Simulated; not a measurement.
Functionals compared on the (111)A surface of zinc-blende InP, In-terminated, 2x2 with 1 H on 4 top atoms (bottom of the slab: 3 H on 4 bottom sites), in the program (plane waves, PAW). The structure was relaxed with PBE; the other rows are single points on it. Cutoff 420 eV (500 eV for r2SCAN).

Set-up: 36 atoms, 14.4 Å thick at the start with caps and adatoms; mesh 3x3x1; 0.025 eV smearing; dipole correction on; 8 atoms held, the rest relaxed; held to the start's symmetry, so lower structures may exist; no spin (in PBE a spin-polarised start ends 0.12 eV a cell lower), no spin-orbit, no U. The slab shows no gap on its mesh. In PBE it lies 0.03 eV a 1x1 cell over the lowest computed structure of the same composition (2x2 with 1 H on 4 top atoms, spin-polarised start). These notes are the PBE run's.

| functional | work function of the top face (eV) | rough cost of the single point |
|---|---|---|
| PBE | 4.09 | – |
| r2SCAN | ? | about 9 core-minutes (a rough figure) |

Q: What belongs in the gaps?

A: 
- r2SCAN, work function of the top face (eV): 4.21

The program is a first-principles code.
